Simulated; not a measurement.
(BaO)6/(NaCl)6 rock salt (001) superlattice on BaO, space group P4/nmm.

The geometry comes from a PBE relaxation.

```xyz
24
Lattice="3.9412 0.0000 0.0000 0.0000 3.9412 0.0000 0.0000 0.0000 34.4096" Properties=species:S:1:pos:R:3 pbc="T T T"
Ba     0.0000     0.0000     0.1477
O      1.9706     1.9706     0.1817
Ba     1.9706     1.9706     2.8818
O      0.0000     0.0000     2.8519
Ba     0.0000     0.0000     5.6847
O      1.9706     1.9706     5.7067
Ba     1.9706     1.9706     8.4598
O      0.0000     0.0000     8.4378
Ba     0.0000     0.0000    11.2626
O      1.9706     1.9706    11.2926
Ba     1.9706     1.9706    13.9967
O      0.0000     0.0000    13.9627
Na     0.0000     0.0000    16.8969
Cl     1.9706     1.9706    17.1532
Na     1.9706     1.9706    19.9983
Cl     0.0000     0.0000    19.9362
Na     0.0000     0.0000    22.8250
Cl     1.9706     1.9706    22.8465
Na     1.9706     1.9706    25.7290
Cl     0.0000     0.0000    25.7075
Na     0.0000     0.0000    28.5557
Cl     1.9706     1.9706    28.6178
Na     1.9706     1.9706    31.6571
Cl     0.0000     0.0000    31.4008
```

The numbers are results of PBE with spin-orbit coupling (plane waves to 420 eV, PAW), not measurements. PBE gaps are too small against experiment. Its k-point mesh 6×6×1, Fermi–Dirac width 0.01 eV.

### Question
List the levels next to the gap at Γ of this cell's own (folded) zone, from the top of the valence band (the table ends after a fixed count of bands, which can cut a degenerate set).

### Answer
```csv
band,E − E_v (eV)
v8,-0.294
v7,-0.294
v6,-0.189
v5,-0.189
v4,-0.186
v3,-0.186
v2,-0.178
v1,-0.178
c1,2.078
c2,2.078
c3,2.338
c4,2.338
c5,2.734
c6,2.734
c7,2.738
c8,2.738
```
